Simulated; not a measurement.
AlN (model structure, Fm-3m, No. 225, 6 atoms in the cell; like a known high-pressure phase), treated with PBEsol (PAW).

Numerical settings: plane-wave cutoff 520 eV, 12×12×6 k mesh (along the axes of the cell as run), Fermi–Dirac smearing 0.01 eV, scalar-relativistic PAW data made under PBE.

Cell (relaxed at this level):

```yaml
crystal:
  lattice:
    - [2.86043, 0.00000, 0.00000]
    - [-1.43022, 2.47721, 0.00000]
    - [0.00000, 0.00000, 7.00659]
  atoms:
    - { symbol: Al, position: [0.66666, 0.00000, 0.66667] }
    - { symbol: Al, position: [0.00000, 0.66666, 0.33333] }
    - { symbol: Al, position: [0.33334, 0.33334, 0.00000] }
    - { symbol: N, position: [0.66667, 0.00000, 0.16667] }
    - { symbol: N, position: [0.00000, 0.66667, 0.83333] }
    - { symbol: N, position: [0.33333, 0.33333, 0.50000] }
```

**Question.** What does this level give for the band gap and bulk modulus B0?

**Answer.** 
band gap: 4.55 eV (on the SCF k mesh)
bulk modulus B0: 263 GPa

Note: the bulk modulus is −V dP/dV from two relaxed cells at ±2 % in volume.

Computed values are for the static lattice.

Cost on a shared machine: roughly 70 core-seconds.

A model structure was made by putting elements into a prototype or built by hand; it is no filed structure, need not be a known phase, and can be a saddle point held by its symmetry.
